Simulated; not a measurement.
Consider TiTe₂ in the CdI2 type structure (space group P-3m1, No. 164; a = 3.6188 Å, c = 6.2253 Å; layered, stacked along the Cartesian z axis; relaxed with 0.1 eV smearing). Axes: x lies along a and z along c of the hexagonal cell.

Method: PBEsol-D3(BJ)/PAW, no spin-orbit coupling.

Base values:

```
Property                         Value
-----------------------------  -------
Shortest interatomic distance  2.712 Å
```

One thing is altered: the cell is compressed by 0.27 % along y with no lateral relaxation, atoms relaxed at fixed cell.

Question: Predict the new energy relative to the base, stress and shortest interatomic distance.

Answer: The energy stays essentially unchanged; the stress (xx, yy, zz, yz, xz, xy; compression positive) amounts to (0.1, 0.3, 0.1, 0.0, 0.0, 0.0) GPa; the shortest interatomic distance shrinks by 0.0027 Å, from 2.712 Å to 2.710 Å.

The cells carry an imposed strain or load. No phonon test of stability was made. All final runs are without spin polarisation.
